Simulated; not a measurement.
Input and output of a self-consistent single point for a (001) slab of Mg2Sn (cut from a parent of space group no. 225; 12 atoms in the cell) (unnamed code).

Computed with LDA (PW92), PAW files made with PBE (plane waves; the unnamed code).

```xyz
12
Lattice="4.8281 0.0000 0.0000 -4.8281 4.8281 0.0000 0.0000 0.0000 27.8305" Properties=species:S:1:pos:R:3 pbc="T T T"
Mg     2.4140     0.0000    11.3801
Mg     0.0000     2.4140    11.3801
Mg     0.0000     2.4140     8.0000
Mg     2.4140     0.0000     8.0000
Mg     2.4140     0.0000    18.1404
Mg     0.0000     2.4140    18.1404
Mg     0.0000     2.4140    14.7603
Mg     2.4140     0.0000    14.7603
Sn     0.0000     0.0000    13.0702
Sn    -2.4140     2.4140     9.6900
Sn     0.0000     0.0000    19.8305
Sn    -2.4140     2.4140    16.4504
```

Reference input (self-consistent single point, DFT, LDA (PW92), plane waves, PAW files made with PBE): kpoints.mp_grid.grid = 5 5 1; hamiltonian.xc = lda; hamiltonian.pseudopotentials = {kind: paw} (the program's default PAW files); scf.occupations.method = fermi_dirac; scf.occupations.width = 0.1 eV. This run's input differs from it in these lines:

Unnamed-code input:
```diff
@@ -20,3 +20,3 @@
 kpoints:
-  mp_grid: { grid: [5, 5, 1] }
+  mp_grid: { grid: [24, 24, 1] }
 hamiltonian:
```

Log, with long lists cut:

```
SCF iter   1: F=—  HF=-38732.547259 eV  |F-HF|=—  |Δ(HF+E_count)|=         —  Δρ=1.97e-2  dr2=4.18e1  ethr=3.10e-3  ⟨swp⟩=14.4  Hψ=38668  notcnv=0  defer=32
all-band conjugate gradients solve this SCF's bands
preconditioner: auto → LDOS
SCF iter   2: F=—  HF=-38730.565723 eV  |F-HF|=—  |Δ(HF+E_count)|=    1.98e0  Δρ=6.75e-3  dr2=1.07e0  ethr=3.10e-3  ⟨swp⟩=4.7  Hψ=17102  notcnv=0  defer=135
   [... lines left out ...]
SCF iter   7: F=—  HF=-38730.379311 eV  |F-HF|=—  |Δ(HF+E_count)|=   3.54e-5  Δρ=3.03e-5  dr2=2.19e-5  ethr=3.68e-7  ⟨swp⟩=2.0  Hψ=8568  notcnv=0  defer=115
SCF iter   8: F=—  HF=-38730.379413 eV  |F-HF|=—  |Δ(HF+E_count)|=   1.02e-4  Δρ=9.04e-6  dr2=2.19e-6  ethr=1.61e-8  ⟨swp⟩=2.0  Hψ=10861  notcnv=0  defer=115
SCF iter   9: F=—  HF=-38730.379413 eV  |F-HF|=—  |Δ(HF+E_count)|=   1.42e-7  Δρ=3.38e-6  dr2=3.43e-7  ethr=1.61e-9  ⟨swp⟩=2.0  Hψ=10725  notcnv=0  defer=115
SCF iter  10: F=-38730.379413 eV  HF=-38730.379413 eV  |F-HF|=3.22e-9  |Δ(HF+E_count)|=   8.41e-9  Δρ=1.05e-6  dr2=1.46e-8  ethr=7.35e-11  ⟨swp⟩=17.4  Hψ=35096  notcnv=0
SCF 1 converged in 10 iterations: F = -38730.379413 eV  dr2 = 1.46e-8
Free energy (F): -38730.379413 eV
Internal energy: -38730.189520 eV  (E = F + TS)
E sigma→0 (E₀):  -38730.284467 eV
Entropy (-TS):   -0.189893 eV (-15.824 meV/atom)
Fermi energy:    0.853321 eV
--- Forces (eV/Å), atoms counted from 1 ---
  atom   1  Mg    -0.00000000     0.00000000     0.08256663
  atom   2  Mg    -0.00000000     0.00000000     0.08256663
  atom   3  Mg     0.00000000     0.00000000     0.09878524
  atom   4  Mg     0.00000000     0.00000000     0.09878524
  atom   5  Mg    -0.00000000     0.00000000     0.10677385
  atom   6  Mg     0.00000000     0.00000000     0.10677385
  atom   7  Mg     0.00000000     0.00000000     0.04596569
  atom   8  Mg    -0.00000000     0.00000000     0.04596569
   [... lines left out ...]
  atom  12  Sn     0.00000000     0.00000000    -0.30446006
--- Stress (GPa, compression-positive) ---
       -1.651484       0.000000      -0.000000
        0.000000      -1.651484       0.000000
       -0.000000       0.000000      -0.485987
  P = ⅓ Tr σ = -1.2630 GPa (-12.630 kbar)
  The stress holds the Pulay correction. Without it, at fixed plane waves, as pw.x and ABINIT print it: P = -1.2664 GPa
```

The run converged in 10 iterations. Against the reference run the free energy goes down by 4.5 meV/atom and the largest force goes from 0.335 to 0.304 eV/Å.

The starting cell comes from a database of computed structures (which also holds hypothetical and non-ambient phases and stackings), without a prior relaxation at this level. The slab is cut from that crystal, and its faces are unrelaxed. Its lattice was rescaled in the plane by a random factor within 2.5 % of one. The two faces of this cut differ, and no dipole correction was used.

Cost on one core of a shared machine: roughly 5 min.
